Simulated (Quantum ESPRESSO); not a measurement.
**A short convergence ladder for Sn (Fd-3m, 2 atoms in the cell)**

```xyz
2
Lattice="0.0000 3.2542 3.2542 3.2542 0.0000 3.2542 3.2542 3.2542 0.0000" Properties=species:S:1:pos:R:3 pbc="T T T"
Sn     0.0000     0.0000     0.0000
Sn     1.6271     1.6271     1.6271
```

Base method: PBE, PSlibrary PAW (PBE) pseudopotentials (plane waves; Quantum ESPRESSO).

Base settings: ecutwfc = 55 Ry; ecutrho = 330 Ry; occupations = smearing; smearing = fermi-dirac; degauss = 0.00147 Ry; potentials = {Sn: Sn.pbe-dn-kjpaw_psl.1.0.0.UPF}; K_POINTS = automatic 3 3 3 0 0 0; conv_thr = 1e-10 Ry.

**The force threshold of a relaxation**

On Sn (R-3m, 2 atoms in the cell): one atom moved by 0.15 angstrom.

In this ladder: calculation = relax; tprnfor = default; tstress = default.

The mesh stays at the base's, so the ladder's end is converged at best in this setting alone.

Only quantities that move along the ladder and can be compared are tabulated.

```tsv
forc_conv_thr	largest force left (eV/Å)	relaxation steps
0.0078 Ry/bohr	0.0301	3
0.0019 Ry/bohr	0.0301	3
0.00078 Ry/bohr	0.0301	3
3.9e-05 Ry/bohr	0.0008	5
```

Coarsest forc_conv_thr that holds the largest force left within 0.02 eV/Å: 3.9e-05 Ry/bohr, the only one of the four values run that does. The table gives the length of the force vector, while Quantum ESPRESSO tests each component against forc_conv_thr, and the energy change against a threshold of its own. None of the four runs returns to the ideal diamond positions: even the tightest ends in a slightly distorted R-3m structure. On so coarse a mesh for a cell without a gap, this distortion shouldn't be taken as real, and a small force left doesn't show that the right structure was found.

On the base run: the starting cell has typed, rounded lattice constants, without a prior relaxation at this level. Its lattice was rescaled by up to half a per cent. In the base run, with a pressure of about 3 GPa the cell is away from its equilibrium volume at this level. Without a gap this mesh is coarse (it stands for a supercell whose shortest vector is 14 Å).
